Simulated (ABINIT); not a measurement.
Worked example: self-consistent single point of NbH2 (Fm-3m, 3 atoms in the cell) in ABINIT

Method of the run: PBEsol, norm-conserving pseudopotentials (PseudoDojo nc-sr-04 PBEsol standard) (plane waves; ABINIT).

Input:

```
# NbH2, PseudoDojo nc-sr-04 PBEsol standard
pp_dirpath "./"
pseudos "Nb.upf, H.upf"
acell 3*1.0 Angstrom
rprim
        -0.0000000000    2.2815000000    2.2815000000
         2.2815000000    0.0000000000    2.2815000000
         2.2815000000    2.2815000000   -0.0000000000
natom 3
ntypat 2
znucl 41 1
typat 1 2 2
xred
         0.0000000000    0.0000000000    0.0000000000
         0.2500000000    0.2500000000    0.2500000000
         0.7500000000    0.7500000000    0.7500000000
ecut 41
occopt 3
tsmear 0.05 eV
nband 13
kptopt 1
ngkpt 8 8 8
nshiftk 1
shiftk 0 0 0
nstep 50
tolvrs 1.0e-11
prtwf 0
prtden 0
enunit 2
```

Output, abridged:

```
 Symmetries : space group Fm -3 m (#225); Bravais cF (face-center cubic)

 -outvars: echo values of preprocessed input variables --------
            acell      1.8897261329E+00  1.8897261329E+00  1.8897261329E+00 Bohr
             ecut      4.10000000E+01 Hartree
           enunit           2
              ixc     -116133
         kptrlatt        8    0    0      0    8    0      0    0    8
          kptrlen      4.87780379E+01
            natom           3
            nband          13
            ngfft          36      36      36
             nkpt          29
            nstep          50
             nsym          48
           ntypat           2
           occopt           3
            rprim     -0.0000000000E+00  2.2815000000E+00  2.2815000000E+00
                       2.2815000000E+00  0.0000000000E+00  2.2815000000E+00
                       2.2815000000E+00  2.2815000000E+00 -0.0000000000E+00
          spgroup         225
           tolvrs      1.00000000E-11
           tsmear      1.83746627E-03 Hartree
            typat      1  2  2
             xred      0.0000000000E+00  0.0000000000E+00  0.0000000000E+00
                       2.5000000000E-01  2.5000000000E-01  2.5000000000E-01
                       7.5000000000E-01  7.5000000000E-01  7.5000000000E-01
            znucl       41.00000    1.00000

== DATASET  1 ==================================================================

 Real(R)+Recip(G) space primitive vectors, cartesian coordinates (Bohr,Bohr^-1):
 R(1)=  0.0000000  4.3114102  4.3114102  G(1)= -0.1159713  0.1159713  0.1159713
 R(2)=  4.3114102  0.0000000  4.3114102  G(2)=  0.1159713 -0.1159713  0.1159713
 R(3)=  4.3114102  4.3114102  0.0000000  G(3)=  0.1159713  0.1159713 -0.1159713
 Unit cell volume ucvol=  1.6028321E+02 bohr^3
 Angles (23,13,12)=  6.00000000E+01  6.00000000E+01  6.00000000E+01 degrees

 getcut: wavevector=  0.0000  0.0000  0.0000  ngfft=  36  36  36
         ecut(hartree)=     41.000   => boxcut(ratio)=   2.04838

12 -116133 2 -1 1660                          pspcod,pspxc,lmax,lloc,mmax
     nproj     2     2     2

12 -116133 1 -1 1180                          pspcod,pspxc,lmax,lloc,mmax
     nproj     2     1     0

   2.45701151E+02                                ecore*ucvol(ha*bohr**3)

_setup2: Arith. and geom. avg. npw (full set) are    2010.459    2010.444

--- !BeginCycle
solver: {iscf: 7, nstep: 50, nline: 4, wfoptalg: 0, }
tolerances: {tolvrs: 1.00E-11, }
...

     iter   Etot(hartree)      deltaE(h)  residm     vres2
 ETOT  1  -63.362683688489    -6.336E+01 1.054E-01 3.197E+02
 ETOT  2  -63.425026312016    -6.234E-02 9.320E-03 6.829E+01
 ETOT  3  -63.436265932636    -1.124E-02 1.089E-03 5.937E-02
 ETOT  4  -63.436277067774    -1.114E-05 1.092E-03 1.378E-03
 ETOT  5  -63.436277262423    -1.946E-07 2.705E-04 6.620E-06
 ETOT  6  -63.436277263504    -1.080E-09 2.813E-04 7.199E-09
 ETOT  7  -63.436277263503     9.166E-13 1.934E-04 4.665E-10
 ETOT  8  -63.436277263504    -1.180E-12 1.329E-04 5.639E-13

 At SCF step    8       vres2   =  5.64E-13 < tolvrs=  1.00E-11 =>converged.

 Cartesian components of stress tensor (hartree/bohr^3)
  sigma(1 1)=  1.76748528E-04  sigma(3 2)=  0.00000000E+00
  sigma(2 2)=  1.76748528E-04  sigma(3 1)=  0.00000000E+00
  sigma(3 3)=  1.76748528E-04  sigma(2 1)=  0.00000000E+00

 ----iterations are completed or convergence reached----

 reduced coordinates (array xred) for    3 atoms
       0.000000000000      0.000000000000      0.000000000000
       0.250000000000      0.250000000000      0.250000000000
       0.750000000000      0.750000000000      0.750000000000
 cartesian forces (eV/Angstrom) at end:
    1     -0.00000000000000    -0.00000000000000    -0.00000000000000
    2     -0.00000000000000    -0.00000000000000    -0.00000000000000
    3     -0.00000000000000    -0.00000000000000    -0.00000000000000
 frms,max,avg= 0.0000000E+00 0.0000000E+00   0.000E+00  0.000E+00  0.000E+00 e/A
 length scales=  1.889726132886  1.889726132886  1.889726132886 bohr
              =  1.000000000000  1.000000000000  1.000000000000 angstroms
 Fermi (or HOMO) energy (hartree) =   0.45694   Average Vxc (hartree)=  -0.45773
 Eigenvalues (hartree) for nkpt=  29  k points:
 kpt#   1, nband= 13, wtk=  0.00195, kpt=  0.0000  0.0000  0.0000 (reduced coord)
  -1.57735   -0.68818   -0.68818   -0.68818    0.06317    0.40518    0.40518    0.40518
   0.41688    0.50188    0.50188    0.90740    0.94650
      occupation numbers for kpt#   1
   2.00000    2.00000    2.00000    2.00000    2.00000    2.00000    2.00000    2.00000
   2.00000    0.00000    0.00000    0.00000    0.00000
 prteigrs : prtvol=0 or 1, do not print more k-points.

 Fermi (or HOMO) energy (eV) =  12.43397   Average Vxc (eV)= -12.45555
 Eigenvalues (   eV  ) for nkpt=  29  k points:
 kpt#   1, nband= 13, wtk=  0.00195, kpt=  0.0000  0.0000  0.0000 (reduced coord)
 -42.92190  -18.72633  -18.72633  -18.72633    1.71889   11.02558   11.02558   11.02558
  11.34400   13.65696   13.65696   24.69150   25.75566
 prteigrs : prtvol=0 or 1, do not print more k-points.

--- !EnergyTerms
comment             : Components of total free energy in Hartree
kinetic             :  1.92976966456478E+01
hartree             :  8.73711558588438E+00
xc                  : -1.37185798485566E+01
Ewald energy        : -4.80058448293191E+01
psp_core            :  1.53291886592479E+00
local_psp           : -3.88568414796044E+01
non_local_psp       :  7.57771898687726E+00
internal            : -6.34358160731458E+01
'-kT*entropy'       : -4.61190358147130E-04
total_energy        : -6.34362772635039E+01
total_energy_eV     : -1.72618889126660E+03
band_energy         : -5.32893858394658E+00
...

-Cartesian components of stress tensor (GPa)         [Pressure= -5.2001E+00 GPa]
- sigma(1 1)=  5.20012035E+00  sigma(3 2)=  0.00000000E+00
- sigma(2 2)=  5.20012035E+00  sigma(3 1)=  0.00000000E+00
- sigma(3 3)=  5.20012035E+00  sigma(2 1)=  0.00000000E+00

 Calculation completed.
```

The run converged in 8 iterations.

The starting cell comes from a database of published, mostly measured structures (it also holds non-ambient and calculated ones), without a prior relaxation at this level. Spin polarisation is off. With a pressure of about -5 GPa the cell is away from its equilibrium volume at this level.
